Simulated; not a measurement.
A geometry from early in the relaxation of Ta on a Pd site (middle of the slab) in a 3x3 cell of the 1x1 (111) surface of fcc Pd.

```yaml
crystal:
  lattice:
    - [8.36583, 0.00000, 0.00000]
    - [-4.18292, 7.24502, 0.00000]
    - [0.00000, 0.00000, 26.00000]
  atoms:
    - { symbol: Pd, position: [0.11111, 0.22222, 0.36893] }
    - { symbol: Pd, position: [0.11111, 0.55556, 0.36893] }
    - { symbol: Pd, position: [0.11111, 0.88889, 0.36893] }
    - { symbol: Pd, position: [0.44444, 0.22222, 0.36893] }
    - { symbol: Pd, position: [0.44444, 0.55556, 0.36893] }
    - { symbol: Pd, position: [0.44444, 0.88889, 0.36893] }
    - { symbol: Pd, position: [0.77778, 0.22222, 0.36893] }
    - { symbol: Pd, position: [0.77778, 0.55556, 0.36893] }
    - { symbol: Pd, position: [0.77778, 0.88889, 0.36893] }
    - { symbol: Ta, position: [0.22222, 0.11111, 0.45336] }
    - { symbol: Pd, position: [0.22197, 0.43704, 0.45584] }
    - { symbol: Pd, position: [0.22197, 0.78493, 0.45584] }
    - { symbol: Pd, position: [0.54840, 0.11136, 0.45584] }
    - { symbol: Pd, position: [0.54840, 0.43704, 0.45584] }
    - { symbol: Pd, position: [0.55556, 0.77778, 0.45629] }
    - { symbol: Pd, position: [0.89630, 0.11136, 0.45584] }
    - { symbol: Pd, position: [0.88889, 0.44444, 0.45627] }
    - { symbol: Pd, position: [0.89630, 0.78493, 0.45584] }
    - { symbol: Pd, position: [0.00445, 0.00223, 0.54054] }
    - { symbol: Pd, position: [0.99985, 0.33348, 0.54303] }
    - { symbol: Pd, position: [0.99985, 0.66637, 0.54303] }
    - { symbol: Pd, position: [0.33111, 0.00223, 0.54054] }
    - { symbol: Pd, position: [0.33111, 0.32888, 0.54054] }
    - { symbol: Pd, position: [0.33342, 0.66671, 0.54297] }
    - { symbol: Pd, position: [0.66662, 0.99991, 0.54297] }
    - { symbol: Pd, position: [0.66696, 0.33348, 0.54303] }
    - { symbol: Pd, position: [0.66662, 0.66671, 0.54297] }
    - { symbol: Pd, position: [0.11134, 0.22199, 0.62977] }
    - { symbol: Pd, position: [0.11167, 0.55584, 0.63063] }
    - { symbol: Pd, position: [0.11134, 0.88935, 0.62977] }
    - { symbol: Pd, position: [0.44398, 0.22199, 0.62977] }
    - { symbol: Pd, position: [0.44466, 0.55598, 0.63092] }
    - { symbol: Pd, position: [0.44466, 0.88867, 0.63092] }
    - { symbol: Pd, position: [0.77750, 0.22166, 0.63063] }
    - { symbol: Pd, position: [0.77750, 0.55584, 0.63063] }
    - { symbol: Pd, position: [0.77735, 0.88867, 0.63092] }
```

Slab: 36 atoms, 6.8 Å thick at the start (thin: gaps and levels are the slab's own); k 4x4x1, smearing 0.1 eV, dipole-corrected; one frame; held to the start's symmetry, so lower structures may exist; no spin, no spin-orbit, no U.

### Question
Which of the free atoms feel forces over three tenths of the largest with PBE, and what are they? Held atoms (counted from 1): 1, 2, 3, 4, 5, 6, 7, 8, 9.

### Answer


```json
[
 {"atom": "Pd19", "Fx (eV/Å)": "-0.15", "Fy": "-0.08", "Fz": "0.31"},
 {"atom": "Pd22", "Fx (eV/Å)": "0.15", "Fy": "-0.08", "Fz": "0.31"},
 {"atom": "Pd23", "Fx (eV/Å)": "0.00", "Fy": "0.17", "Fz": "0.31"},
 {"atom": "Pd11", "Fx (eV/Å)": "-0.19", "Fy": "0.28", "Fz": "-0.01"},
 {"atom": "Pd12", "Fx (eV/Å)": "0.15", "Fy": "-0.30", "Fz": "-0.01"},
 {"atom": "Pd13", "Fx (eV/Å)": "0.34", "Fy": "0.02", "Fz": "-0.01"},
 {"atom": "Pd14", "Fx (eV/Å)": "0.19", "Fy": "0.28", "Fz": "-0.01"},
 {"atom": "Pd16", "Fx (eV/Å)": "-0.34", "Fy": "0.02", "Fz": "-0.01"},
 {"atom": "Pd18", "Fx (eV/Å)": "-0.15", "Fy": "-0.30", "Fz": "-0.01"}
]
```
